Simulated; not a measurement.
Starting structure for C on the 1x1 (111) surface of fcc Pt, one in a 2x1 cell, started at the site 'hollow Pt-Pt-Pt over Pt at depth 4.6 Å'.

```yaml
crystal:
  lattice:
    - [5.61443, 0.00000, 0.00000]
    - [-1.40361, 2.43112, 0.00000]
    - [0.00000, 0.00000, 26.00000]
  atoms:
    - { symbol: Pt, position: [0.16667, 0.66667, 0.36788] }
    - { symbol: Pt, position: [0.66667, 0.66667, 0.36788] }
    - { symbol: Pt, position: [0.33333, 0.33333, 0.45641] }
    - { symbol: Pt, position: [0.83333, 0.33333, 0.45641] }
    - { symbol: Pt, position: [0.00000, 0.00000, 0.54359] }
    - { symbol: Pt, position: [0.50000, 0.00000, 0.54359] }
    - { symbol: Pt, position: [0.16667, 0.66667, 0.63212] }
    - { symbol: Pt, position: [0.66667, 0.66667, 0.63212] }
    - { symbol: C, position: [0.33333, 0.33333, 0.68827] }
```

The numbers are results of PBE (plane waves to 420 eV, PAW), not measurements.

Set-up: 9 atoms, 6.9 Å thick at the start under the adsorbate (thin: gaps and levels are the slab's own); mesh 6x12x1; 0.1 eV smearing; dipole correction on; 4 atoms held, the rest relaxed; symmetry of the start imposed; no spin, no spin-orbit, no U, no dispersion correction. Held atoms (counted from 1): 1, 2, 3, 4.

### Question
Which atoms move most when this structure relaxes, how far, and what energy is gained?

### Answer
the energy falls by 0.90 eV. At the end it is bonded to 3 Pt. In PBE it is, or lies within 0.03 eV of, the lowest of the starts that converged. Moves over a fifth of the largest (Å, atoms counted from 1):

```tsv
atom	Δx	Δy	Δz
Pt7	-0.14	-0.08	0.24
C9	0.02	0.01	-0.25
Pt8	-0.09	-0.05	0.08
Pt5	-0.03	-0.02	0.09
```

Path of the relaxation:

```csv
step,E − E_final (eV),largest force component (eV/Å)
1,0.902,3.250
2,0.210,1.984
3,0.061,1.326
4,0.004,0.165
6,0.000,0.022
```
